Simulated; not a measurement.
LaTiO₂N (P1, No. 1, 20 atoms in the cell; start mp-754453), treated with r²SCAN (plane waves, PAW).

Numerical settings: plane-wave cutoff 560 eV, 6×6×4 k mesh (along the axes of the cell as run), Fermi–Dirac smearing 0.01 eV, no spin polarisation, scalar-relativistic PAW data made under PBE.

Cell (relaxed at this level):

LaTiNO2 is modelled in the triclinic space group P1 (No. 1), Pearson symbol aP20. Conventional cell: a = 5.5884 Å, b = 5.6043 Å, c = 7.8626 Å, α = β = 89.88°, γ = 88.98°. La1 on 1a has 3 O at 2.479–2.589 Å and 4 O at 2.986–3.218 Å and 3 N at 2.562–2.674 Å and 2 N at 2.966–3.011 Å. La2 on 1a is surrounded by 3 O at 2.500–2.517 Å and 1 O at 2.750 Å and 5 O at 2.967–3.125 Å and 2 N at 2.572–2.596 Å and 1 N at 2.785 Å. La3 on 1a is coordinated by 1 O at 2.433 Å and 4 O at 2.590–2.735 Å and 4 O at 2.973–3.198 Å and 1 N at 2.492 Å and 2 N at 2.770–2.836 Å. La4 on 1a is surrounded by 7 O at 2.390–3.302 Å and 2 N at 2.577–2.624 Å and 3 N at 2.806–3.054 Å. Ti1 on 1a is surrounded by 4 N at 1.910–2.081 Å and 1 O at 2.006 Å and 1 O at 2.121 Å (octahedral). Ti2 on 1a is coordinated by 1 N at 1.809 Å and 5 O at 1.996–2.137 Å (octahedral). Ti3 on 1a is coordinated by 3 N at 1.929–1.995 Å and 2 O at 1.986–2.034 Å and 1 O at 2.139 Å (octahedral). Ti4 on 1a is surrounded by 6 O at 1.902–2.024 Å (octahedral). 12 further independent sites are not listed. (Neighbours: up to the widest gap in distance over summed covalent radii, below 1.35, at either atom; cation-cation and far metal-metal contacts left out.)

**Question.** Estimate the band gap and Γ–Γ gap that the calculation returns.

**Answer.** 
band gap: 0.69 eV (on the SCF k mesh)
Γ–Γ gap: 0.72 eV

Note: the cell holds one particular order of N and O, uneven over the Ti sites (from four N neighbours to none), and the gaps belong to that order.

Spin–orbit coupling is not included.

The result took around 4 core-hours (rough).

A start named mp-… is a Materials Project structure, which need not be a measured phase.
